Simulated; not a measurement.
**HgF2, response to strain**

Take HgF2 in the fluorite structure (space group Fm-3m, No. 225; a = 5.539 Å) as the base. Axes: x, y, z lie along the cube axes.

Strains are applied to the cell and any free atomic positions relax; under biaxial strain the out-of-plane vector relaxes too.

All numbers come from PBEsol/PAW, scalar-relativistic without spin-orbit coupling.

```json
[
 {"biaxial strain, plane normal [111], relaxed out of plane (%)": "0", "out-of-plane strain (%)": "0.00"},
 {"biaxial strain, plane normal [111], relaxed out of plane (%)": "0.42", "out-of-plane strain (%)": "?"},
 {"biaxial strain, plane normal [111], relaxed out of plane (%)": "0.83", "out-of-plane strain (%)": "-1.41"},
 {"biaxial strain, plane normal [111], relaxed out of plane (%)": "1.25", "out-of-plane strain (%)": "-2.11"},
 {"biaxial strain, plane normal [111], relaxed out of plane (%)": "2.08", "out-of-plane strain (%)": "-3.42"},
 {"biaxial strain, plane normal [111], relaxed out of plane (%)": "2.5", "out-of-plane strain (%)": "-4.05"}
]
```

Question: Fit ε⊥ = −νε + γε² (strains in %) to the rows shown and predict the withheld row.

Answer: Least squares on the printed values gives ν = 1.75 (the biaxial Poisson response) and γ = 0.051 (largest residual 0.01 %); this predicts -0.73 %, and the run gives -0.72 %, in agreement.

No phonon test of stability was made.
